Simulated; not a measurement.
Ga on the P site + P on the Ga site (Ga_P+P_Ga) in zinc-blende GaP (the name describes the start): one set of geometries, relaxed with PBE, evaluated (PAW, plane waves to 420 eV, 500 eV under r2SCAN) with PBE, r2SCAN.

Set-up: 64-site cell; 2×2×2 shifted k-points; start: the P site; Ga 2.38 Å away; charged states image-corrected; energies good to tenths of an eV; relaxed from one start, so a lower configuration may exist; flagged in the runs: a strain field that reaches the edge of the cell.

```json
[
 {"quantity": "host gap (eV)", "PBE": "1.57", "r2SCAN": "…"},
 {"quantity": "ε(+1/0) above the VBM (eV)", "PBE": "0.24", "r2SCAN": "not settled"},
 {"quantity": "largest moment on one atom at charge +1 (μB)", "PBE": "0.08", "r2SCAN": "…"}
]
```

### Question
Given the lower rungs, what does r2SCAN give?

### Answer

- host gap (eV), r2SCAN: 1.89
- largest moment on one atom at charge +1 (μB), r2SCAN: 0.09

The program is an electronic-structure code.
